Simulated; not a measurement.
We consider AlCl₃ (C2/m, No. 12), described by r²SCAN (plane waves, PAW).

Run with plane-wave cutoff 560 eV, 8×8×6 k mesh (along the axes of the cell as run), Fermi–Dirac smearing 0.01 eV, scalar-relativistic PAW data made under PBE.

Cell (measured lattice):

```
AlCl3
1.0
    5.11700     2.95700     0.00000
    5.11700    -2.95700     0.00000
    0.00000    -1.92533    -5.83875
Al Cl
2 6
Direct
  0.83380   0.83380   0.00000
  0.16620   0.16620   0.00000
  0.78530   0.21470   0.77370
  0.21470   0.78530   0.22630
  0.42689   0.93049   0.77520
  0.93049   0.42689   0.22480
  0.57311   0.06951   0.22480
  0.06951   0.57311   0.77520
```

### Question
Predict the band gap, smallest direct gap on the k points sampled and Γ–Γ gap.

### Answer

band gap: 5.90 eV (indirect)
smallest direct gap on the k points sampled: 5.98 eV
Γ–Γ gap: 6.45 eV

Note: cell and atoms aren't relaxed at this level (largest force component 0.14 eV/Å, pressure 1.5 GPa).

Computed values are for the static lattice.

The program is a quantum-chemistry and plane-wave code.
